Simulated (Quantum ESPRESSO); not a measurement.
## Short convergence ladders for GeTe (R3m, 2 atoms in the cell)

```xyz
2
Lattice="2.1008 -1.2129 3.6901 0.0000 2.4258 3.6901 -2.1008 -1.2129 3.6901" Properties=species:S:1:pos:R:3 pbc="T T T"
Ge     0.0000     0.0000    11.0342
Te     0.0000     0.0000     5.8537
```

Base method: PBE, SSSP 1.1.2 efficiency (PBE) pseudopotentials (plane waves; Quantum ESPRESSO).

Base settings: ecutwfc = 50 Ry; ecutrho = 400 Ry; occupations = fixed; potentials = {Ge: ge_pbe_v1.4.uspp.F.UPF, Te: Te_pbe_v1.uspp.F.UPF}; K_POINTS = automatic 3 3 3 0 0 0; nbnd = 14; conv_thr = 1e-11 Ry; mixing_beta = 0.7.

The count of work is k-points × plane waves × bands × iterations; it is no time. Core times come from one kind of shared machine, to one figure; runs under 30 s give none.

**The cutoff for other potential files**

Level: DFT, PBE, plane waves, PseudoDojo stringent norm-conserving (PBE) pseudopotentials.

In this ladder: ecutrho = default; nbnd = 27; pseudopotentials = {Ge: Ge.upf, Te: Te.upf}.

The second cell is the first with its lattice scaled by 0.98.

The mesh stays at the base's, so the ladder's end is converged at best in this setting alone.

Only quantities that move along the ladder and can be compared are tabulated; the gap is left out on so coarse a mesh.

```csv
ecutwfc,free energy less the last step's (meV/atom),energy of the compressed cell less the first (meV/atom),pressure (GPa),largest difference of a force vector from the last step's (eV/Å),count of work / last,core time / last (rough)
56 Ry,45375.80,-10.20,-919.40,0.026,0.11,–
69 Ry,11330.94,115.24,-344.47,0.036,0.16,–
88 Ry,815.55,26.19,-44.27,0.001,0.21,–
106 Ry,24.91,18.59,-2.02,0.000,0.28,–
125 Ry,2.33,19.00,0.20,0.000,0.35,0.2
150 Ry,1.42,18.99,0.20,0.000,0.47,0.7
188 Ry,0.62,18.99,0.21,0.000,0.65,0.7
250 Ry,0.00,18.99,0.21,0.000,1.0,1
```

Coarsest ecutwfc that holds the forces within 0.01 eV/Å of the last step, with all finer ones: 88 Ry, at 0.21 of the last step's count of work; the step before is off by 0.036 eV/Å.

Coarsest ecutwfc that holds the energy of the compressed cell less the first within 0.5 meV/atom of the last step, with all finer ones: 106 Ry, at 0.28 of the last step's count of work; the step before is off by 7.2 meV/atom.

Coarsest ecutwfc that holds the pressure within 1 GPa of the last step, with all finer ones: 125 Ry, at 0.35 of the last step's count of work and about 0.2 of the last step's time; the step before is off by 2.2 GPa.

The energy difference between the two cells stays within 1 meV/atom of the last step's from 106 Ry on, the total only from 188 Ry on: much of the error is common to both cells and cancels.

At the lowest cutoff the pressure lies 920 GPa under the last step's, the usual sign of Pulay stress in an incomplete plane-wave basis.

**The density cutoff**

The second cell is the first with its lattice scaled by 0.98.

The mesh stays at the base's, so the ladder's end is converged at best in this setting alone.

Only quantities that move along the ladder and can be compared are tabulated; the gap is left out on so coarse a mesh.

```csv
ecutrho,free energy less the last step's (meV/atom),energy of the compressed cell less the first (meV/atom),pressure (GPa)
100 Ry,-194.16,26.68,10.94
150 Ry,0.02,18.14,0.10
200 Ry,0.03,18.14,0.09
250 Ry,-0.01,18.15,0.09
300 Ry,-0.03,18.14,0.09
400 Ry,-0.04,18.15,0.09
500 Ry,0.00,18.14,0.09
600 Ry,0.00,18.14,0.09
800 Ry,0.00,18.14,0.09
```

Coarsest ecutrho that holds the pressure within 0.5 GPa of the last step, with all finer ones: 150 Ry; the step before is off by 11 GPa.

Coarsest ecutrho that holds the energy of the compressed cell less the first within 0.5 meV/atom of the last step, with all finer ones: 150 Ry; the step before is off by 8.5 meV/atom.

Coarsest ecutrho that holds the free energy within 1 meV/atom of the last step, with all finer ones: 150 Ry; the step before is off by 190 meV/atom.

On the base run: the starting cell comes from a database of computed structures (which also holds hypothetical and non-ambient phases and stackings), without a prior relaxation at this level. Its lattice was rescaled by up to half a per cent. One atom was moved a little off its site on purpose.
